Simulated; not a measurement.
## How a calculation on RuF₃ (C2/c, 8 atoms in the cell) responds to its settings

```yaml
crystal:
  lattice:
    - [3.09944, -4.46434, 0.00000]
    - [3.09944, 4.46434, 0.00000]
    - [-1.25746, 0.00000, 6.16178]
  atoms:
    - { symbol: Ru, position: [0.00000, 0.00000, 0.50000], spin: 2.0 }
    - { symbol: Ru, position: [0.00000, 0.00000, 0.00000], spin: 2.0 }
    - { symbol: F, position: [0.32050, 0.12732, 0.88406] }
    - { symbol: F, position: [0.67950, 0.87268, 0.11594] }
    - { symbol: F, position: [0.87268, 0.67950, 0.61594] }
    - { symbol: F, position: [0.12732, 0.32050, 0.38406] }
    - { symbol: F, position: [0.14745, 0.85255, 0.25000] }
    - { symbol: F, position: [0.85255, 0.14745, 0.75000] }
```
(The spins are starting values, not results.)

Base run A: the program with LDA (PW92), PAW files made with PBE, self-consistent single point.

Its settings: basis.ecutwfc = 420 eV; kpoints.mp_grid.grid = 4 4 3; hamiltonian.xc = lda; hamiltonian.pseudopotentials = {kind: paw} (the program's default PAW files); magnetization.spin_polarized = true; scf.occupations.method = fermi_dirac; scf.occupations.width = 0.05 eV.

The starting cell comes from a database of computed structures (which also holds hypothetical and non-ambient phases and stackings), without a prior relaxation at this level. The magnetic order is the one reached from the typed start; others were not searched systematically. In the base run, with a pressure of about -6 GPa the cell is away from its equilibrium volume at this level. In the base run, forces exceed 1 eV/Å. The program's pressure includes its estimate of the finite-basis (Pulay) stress. Without a gap this mesh is coarse (it stands for a supercell whose shortest vector is 19 Å).

ΔF is the free energy per atom less that of run A. 

The first pressure column holds the program's estimate of the finite-basis (Pulay) stress, which hides part of the cutoff error; the other is without it.

In some runs the Pulay estimate is large (up to 76 GPa), a sign of a cutoff far from converged.

Runs:
- B: lattice scaled by 0.97
- C: lattice scaled by 0.97; basis.ecutwfc: 420 eV → 250 eV
- D: lattice scaled by 0.985
- E: lattice scaled by 0.985; basis.ecutwfc: 420 eV → 250 eV
- F: lattice scaled by 1.015
- G: lattice scaled by 1.015; basis.ecutwfc: 420 eV → 250 eV
- H: lattice scaled by 1.03
- I: lattice scaled by 1.03; basis.ecutwfc: 420 eV → 250 eV
- J: basis.ecutwfc: 420 eV → 250 eV

```json
[
 {"run": "A", "ΔF (meV/atom)": "0.00", "pressure (GPa)": "-6.29", "largest force (eV/Å)": "1.093", "size of the net moment (μB/atom)": "0.75", "pressure at a fixed set of plane waves (GPa)": "-6.73"},
 {"run": "B", "ΔF (meV/atom)": "-38.9", "pressure (GPa)": "0.16", "largest force (eV/Å)": "0.504", "size of the net moment (μB/atom)": "0.75", "pressure at a fixed set of plane waves (GPa)": "-0.32"},
 {"run": "C", "ΔF (meV/atom)": "1827.5", "pressure (GPa)": "0.63", "largest force (eV/Å)": "0.866", "size of the net moment (μB/atom)": "0.75", "pressure at a fixed set of plane waves (GPa)": "-75.44"},
 {"run": "D", "ΔF (meV/atom)": "-29.0", "pressure (GPa)": "-3.45", "largest force (eV/Å)": "0.587", "size of the net moment (μB/atom)": "0.75", "pressure at a fixed set of plane waves (GPa)": "-3.91"},
 {"run": "E", "ΔF (meV/atom)": "1829.2", "pressure (GPa)": "-3.97", "largest force (eV/Å)": "0.950", "size of the net moment (μB/atom)": "0.75", "pressure at a fixed set of plane waves (GPa)": "-75.64"},
 {"run": "F", "ΔF (meV/atom)": "45.3", "pressure (GPa)": "-8.49", "largest force (eV/Å)": "1.669", "size of the net moment (μB/atom)": "0.75", "pressure at a fixed set of plane waves (GPa)": "-8.92"},
 {"run": "G", "ΔF (meV/atom)": "1913.6", "pressure (GPa)": "-9.75", "largest force (eV/Å)": "2.036", "size of the net moment (μB/atom)": "0.75", "pressure at a fixed set of plane waves (GPa)": "-75.07"},
 {"run": "H", "ΔF (meV/atom)": "103.9", "pressure (GPa)": "-10.18", "largest force (eV/Å)": "2.178", "size of the net moment (μB/atom)": "0.75", "pressure at a fixed set of plane waves (GPa)": "-10.58"},
 {"run": "I", "ΔF (meV/atom)": "2000.5", "pressure (GPa)": "-11.89", "largest force (eV/Å)": "2.456", "size of the net moment (μB/atom)": "0.75", "pressure at a fixed set of plane waves (GPa)": "-74.72"},
 {"run": "J", "ΔF (meV/atom)": "1884.3", "pressure (GPa)": "-7.16", "largest force (eV/Å)": "1.555", "size of the net moment (μB/atom)": "0.75", "pressure at a fixed set of plane waves (GPa)": "-76.22"}
]
```

Run J against A: The free energy goes up by 1.88 eV/atom, the pressure goes from -6.29 to -7.16 GPa, the largest force goes from 1.093 to 1.555 eV/Å and the size of the net moment stays at 0.75 μB/atom.

Run I against A: The free energy rises by 2.00 eV/atom, the pressure goes from -6.29 to -11.89 GPa, the largest force goes from 1.093 to 2.456 eV/Å and the size of the net moment stays at 0.75 μB/atom.

Run H against A: The free energy goes up by 104 meV/atom, the pressure goes from -6.29 to -10.18 GPa, the largest force goes from 1.093 to 2.178 eV/Å and the size of the net moment stays at 0.75 μB/atom.

Keys are those of the program.
